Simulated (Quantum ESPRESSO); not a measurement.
Output of a Quantum ESPRESSO run (abridged):

```
     file C.pbe-n-kjpaw_psl.1.0.0.UPF: wavefunction(s)  2S 2P renormalized
     G-vector sticks info
     --------------------
     sticks:   dense  smooth     PW     G-vecs:    dense   smooth      PW
     Sum         559     283     97                 8801     3119     645

     bravais-lattice index     =            2
     lattice parameter (alat)  =       6.7288  a.u.
     unit-cell volume          =      76.1660 (a.u.)^3
     number of atoms/cell      =            2
     number of atomic types    =            1
     number of electrons       =         8.00
     number of Kohn-Sham states=            8
     kinetic-energy cutoff     =      45.0000  Ry
     charge density cutoff     =     360.0000  Ry
     scf convergence threshold =      1.0E-10
     mixing beta               =       0.3000
     number of iterations used =            8  plain     mixing
     Exchange-correlation= SLA  PW   PBX  PBC
                           (   1   4   3   4   0   0   0)

     crystal axes: (cart. coord. in units of alat)
               a(1) = (  -0.500000   0.000000   0.500000 )
               a(2) = (   0.000000   0.500000   0.500000 )
               a(3) = (  -0.500000   0.500000   0.000000 )

     reciprocal axes: (cart. coord. in units 2 pi/alat)
               b(1) = ( -1.000000 -1.000000  1.000000 )
               b(2) = (  1.000000  1.000000  1.000000 )
               b(3) = ( -1.000000  1.000000 -1.000000 )

     ./C.pbe-n-kjpaw_psl.1.0.0.UPF
     Pseudo is Projector augmented-wave + core cor, Zval =  4.0
     Shape of augmentation charge: PSQ
     Using radial grid of 1073 points,  4 beta functions with:
     Q(r) pseudized with 0 coefficients

     atomic species   valence    mass     pseudopotential
     C                 4.00    12.01100     C ( 1.00)

     48 Sym. Ops., with inversion, found (24 have fractional translation)

     point group O_h (m-3m)
     there are 10 classes
   Cartesian axes

     site n.     atom                  positions (alat units)
         1        C      tau(   1) = (  -0.5000000   0.5000000   0.5000000  )
         2        C      tau(   2) = (  -0.7500000   0.7500000   0.7500000  )

   Crystallographic axes

     site n.     atom                  positions (cryst. coord.)
         1        C      tau(   1) = (  0.5000000  0.5000000  0.5000000  )
         2        C      tau(   2) = (  0.7500000  0.7500000  0.7500000  )

     number of k points=    84  Fermi-Dirac smearing, width (Ry)=  0.0007
                       cart. coord. in units 2pi/alat
        k(    1) = (   0.0000000   0.0000000   0.0000000), wk =   0.0009103
        k(    2) = (  -0.0769231   0.0769231  -0.0769231), wk =   0.0072827
        k(    3) = (  -0.1538462   0.1538462  -0.1538462), wk =   0.0072827
   [... 81 lines left out ...]

     Dense  grid:     8801 G-vectors     FFT dimensions: (  32,  32,  32)

     Smooth grid:     3119 G-vectors     FFT dimensions: (  24,  24,  24)

     Initial potential from superposition of free atoms

     starting charge       7.9999, renormalised to       8.0000

     Self-consistent Calculation

     iteration #  1     ecut=    45.00 Ry     beta= 0.30
     Davidson diagonalization with overlap

---- Real-time Memory Report at c_bands before calling an iterative solver
            52 MiB given to the printing process from OS
            14 MiB allocation reported by mallinfo(arena+hblkhd)
------------------
     ethr =  1.00E-02,  avg # of iterations =  2.7

     total energy              =     -36.88200568 Ry
     estimated scf accuracy    <       0.11582763 Ry

     iteration #  2     ecut=    45.00 Ry     beta= 0.30
     Davidson diagonalization with overlap

---- Real-time Memory Report at c_bands before calling an iterative solver
            60 MiB given to the printing process from OS
            24 MiB allocation reported by mallinfo(arena+hblkhd)
------------------
     ethr =  1.45E-03,  avg # of iterations =  1.0

     total energy              =     -36.86240513 Ry
     estimated scf accuracy    <       0.04687782 Ry

     iteration #  3     ecut=    45.00 Ry     beta= 0.30
     Davidson diagonalization with overlap

---- Real-time Memory Report at c_bands before calling an iterative solver
            61 MiB given to the printing process from OS
            24 MiB allocation reported by mallinfo(arena+hblkhd)
------------------
     ethr =  5.86E-04,  avg # of iterations =  1.3

     total energy              =     -36.86690176 Ry
     estimated scf accuracy    <       0.00041034 Ry

   [... 6 blocks of this kind left out ...]

     iteration # 10     ecut=    45.00 Ry     beta= 0.30
     Davidson diagonalization with overlap

---- Real-time Memory Report at c_bands before calling an iterative solver
            61 MiB given to the printing process from OS
            25 MiB allocation reported by mallinfo(arena+hblkhd)
------------------
     ethr =  4.83E-12,  avg # of iterations =  1.0

     total energy              =     -36.86690745 Ry
     estimated scf accuracy    <          1.1E-09 Ry

     iteration # 11     ecut=    45.00 Ry     beta= 0.30
     Davidson diagonalization with overlap

---- Real-time Memory Report at c_bands before calling an iterative solver
            61 MiB given to the printing process from OS
            25 MiB allocation reported by mallinfo(arena+hblkhd)
------------------
     ethr =  4.83E-12,  avg # of iterations =  2.0

     End of self-consistent calculation

          k = 0.0000 0.0000 0.0000 (   387 PWs)   bands (ev):

    -8.1045  13.4429  13.4429  13.4429  19.0601  19.0601  19.0601  26.8895

     occupation numbers
     1.0000   1.0000   1.0000   1.0000   0.0000   0.0000   0.0000   0.0000

          k =-0.0769 0.0769-0.0769 (   375 PWs)   bands (ev):

    -7.9400  12.3736  13.1627  13.1627  19.4271  19.4271  19.6934  27.0270

     occupation numbers
     1.0000   1.0000   1.0000   1.0000   0.0000   0.0000   0.0000   0.0000

   [... 82 blocks of this kind left out ...]

     the Fermi energy is    15.8539 ev

!    total energy              =     -36.86690746 Ry
     estimated scf accuracy    <          7.2E-13 Ry
     smearing contrib. (-TS)   =       0.00000000 Ry
     internal energy E=F+TS    =     -36.86690746 Ry

     The total energy is F=E-TS. E is the sum of the following terms:
     one-electron contribution =       8.52601146 Ry
     hartree contribution      =       1.93498559 Ry
     xc contribution           =      -9.38456166 Ry
     ewald contribution        =     -25.61771101 Ry
     one-center paw contrib.   =     -12.32563183 Ry
      -> PAW hartree energy AE =      18.10646915 Ry
      -> PAW hartree energy PS =     -18.09007792 Ry
      -> PAW xc energy AE      =     -21.12410629 Ry
      -> PAW xc energy PS      =       8.78208323 Ry
      -> total E_H with PAW    =       1.95137683 Ry
      -> total E_XC with PAW   =     -21.72658473 Ry

     convergence has been achieved in  11 iterations

     Forces acting on atoms (cartesian axes, Ry/au):

     atom    1 type  1   force =     0.00000000    0.00000000   -0.00000000
     atom    2 type  1   force =     0.00000000    0.00000000   -0.00000000

     Total force =     0.000000     Total SCF correction =     0.000000

          total   stress  (Ry/bohr**3)                   (kbar)     P=       43.23
   0.00029388  -0.00000000  -0.00000000           43.23       -0.00       -0.00
  -0.00000000   0.00029388   0.00000000           -0.00       43.23        0.00
  -0.00000000   0.00000000   0.00029388           -0.00        0.00       43.23

   JOB DONE.
```

Reconstruct the input of this run.

Other spellings and defaults could give the same log, and not every line can be read from it. The input that was run (DFT, PBE, plane waves, SSSP 1.1.2 efficiency (PBE) pseudopotentials):

```fortran
&CONTROL
 calculation = 'scf'
 prefix = 'c'
 outdir = './out'
 pseudo_dir = './'
 verbosity = 'high'
 tprnfor = .true.
 tstress = .true.
/
&SYSTEM
 ibrav = 2
 celldm(1) = 6.728842298
 nat = 2
 ntyp = 1
 ecutwfc = 45
 ecutrho = 360
 occupations = 'smearing'
 smearing = 'fermi-dirac'
 degauss = 0.000734986
/
&ELECTRONS
 conv_thr = 1e-10
 mixing_beta = 0.3
/
ATOMIC_SPECIES
C     12.0110  C.pbe-n-kjpaw_psl.1.0.0.UPF
ATOMIC_POSITIONS {alat}
C    -0.500000000    0.500000000    0.500000000
C    -0.750000000    0.750000000    0.750000000
K_POINTS {automatic}
13 13 13  0 0 0
```

The starting cell comes from a database of computed structures (which also holds hypothetical and non-ambient phases and stackings), without a prior relaxation at this level. With a pressure of about 4 GPa the cell is away from its equilibrium volume at this level.
